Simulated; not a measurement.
BeSO4 (I-4, No. 82) was calculated with r²SCAN-D4 (PAW).

Run with plane-wave cutoff 500 eV, 12×12×12 k mesh, gaussian smearing 0.02 eV, scalar-relativistic PAW data made under PBE.

Cell (relaxed at this level):

```cif
data_BeO4S
_chemical_formula_sum 'Be1 S1 O4'
_space_group_name_H-M_alt 'P 1'
_space_group_IT_number 1
_cell_length_a 4.66693
_cell_length_b 4.66693
_cell_length_c 4.66693
_cell_angle_alpha 123.196
_cell_angle_beta 123.196
_cell_angle_gamma 84.549
loop_
_space_group_symop_operation_xyz
  'x, y, z'
loop_
_atom_site_label
_atom_site_type_symbol
_atom_site_fract_x
_atom_site_fract_y
_atom_site_fract_z
_atom_site_occupancy
Be1 Be 0.25000 0.75000 0.50000 1
S1 S 0.00000 0.00000 0.00000 1
O1 O 0.26334 0.88647 0.90969 1
O2 O 0.11353 0.02322 0.37687 1
O3 O 0.97678 0.35366 0.09031 1
O4 O 0.64634 0.73666 0.62313 1
```

Predict the band gap.


- band gap = 7.96 eV (on the SCF k mesh)

Static lattice: no zero-point or thermal effects.

Cost on a shared machine: very roughly 7 core-minutes.
